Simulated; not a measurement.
The parent structure is KZnF$_{3}$ in the cubic perovskite structure (space group Pm-3m, No. 221; a = 4.052 Å). Axes: x, y, z lie along the cube axes.

The values are results of DFT with PBEsol, PAW potentials and a 420 eV plane-wave cutoff, no spin-orbit coupling, not measurements.

Strains are applied to the cell and any free atomic positions relax.

One change was made to it. Results:

| quantity | base | after |
|---|---|---|
| smallest direct gap | 5.52 eV | 5.67 eV |
| pressure (mean of the normal stresses, compression positive) | 0.01 GPa | 1.56 GPa |
| energy relative to the base (free energy F) | 0 meV/atom | +2.0 meV/atom |

### Question
What was done to the base?
A. uniaxial strain ε_zz = −1.80 %
B. uniaxial strain ε_zz = −0.60 %
C. uniaxial strain ε_zz = −1.20 %

### Answer
A, uniaxial strain ε_zz = −1.80 %. For comparison, the smallest direct gap in the other runs: uniaxial strain ε_zz = −0.60 % gives 5.57 eV; uniaxial strain ε_zz = −1.20 % gives 5.62 eV.

No phonon test of stability was made. Many cubic perovskites are stable only at high temperature; tilts and polar distortions were not tested.
